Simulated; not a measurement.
```
CELL_PARAMETERS angstrom
     -4.47472     4.47472     4.47484
      4.47472    -4.47472     4.47484
      4.47522     4.47522    -4.47484
ATOMIC_POSITIONS crystal
  Ga 0.99837 0.24672 0.74524
  Al 0.99999 0.49999 0.50035
  Ga 0.00148 0.75313 0.25476
  Al 0.25011 0.99858 0.74846
  Ga 0.99998 0.00042 0.00000
  Al 0.24978 0.24978 0.50000
  Ga 0.25313 0.50148 0.25476
  Al 0.49858 0.75011 0.74846
  Ga 0.25345 0.75345 0.00000
  Al 0.49964 0.99964 0.49965
  Al 0.50166 0.25012 0.25154
  Ga 0.74672 0.49837 0.74524
  Ga 0.50042 0.49998 0.00000
  Al 0.74978 0.74978 0.50000
  Al 0.75012 0.00166 0.25154
  Ga 0.74701 0.24701 0.00000
  N  0.24819 0.49939 0.00000
  N  0.24944 0.74944 0.74196
  N  0.25848 0.00848 0.50797
  N  0.49155 0.24270 0.00000
  N  0.25726 0.24931 0.25673
  N  0.49258 0.50052 0.74327
  N  0.50848 0.75848 0.50797
  N  0.74270 0.99155 0.00000
  N  0.50749 0.00749 0.25804
  N  0.74397 0.24397 0.74459
  N  0.75051 0.50051 0.49203
  N  0.99939 0.74819 0.00000
  N  0.74931 0.75726 0.25673
  N  0.00052 0.99258 0.74327
  N  0.00051 0.25051 0.49203
  N  0.99938 0.49938 0.25541
```

The mixing enthalpy is taken against the end members in the zinc blende type (which need not be the stable form of AlN and GaN), relaxed in the same cell and mesh.

These are PBE (plane waves to 420 eV, PAW) values and carry that method's errors. No spin–orbit coupling; PBE gaps are too small against experiment. Its k-point mesh 3×3×3, Fermi–Dirac width 0.01 eV.

Give the composition and order of this alloy cell, and its volume, bond lengths, mixing enthalpy and gap.

A 32-atom cell of (Al,Ga)N started in the zinc blende structure, site fractions Al 0.500, Ga 0.500, short-range order 0.00 in the first shell of the mixed sites (0 is random, a negative value favours unlike neighbours), space group Fmm2 at the end, an ordered arrangement that its symmetry holds.
```
Quantity                                                                                               Result
----------------------------------------------------------  -------------------------------------------------
volume per atom                                                                                      11.20 Å³
Ga–N bonds                                                       1.967 Å on average, from 1.953 to 1.980 (32)
Al–N bonds                                                       1.909 Å on average, from 1.895 to 1.914 (32)
mixing enthalpy per site of the mixed sublattice                                                        5 meV
departure of the mean lattice parameter from Vegard's line  under 0.15 %, inside the noise of the relaxations
PBE gap over the mesh and listed points off it                                                        2.60 eV
```
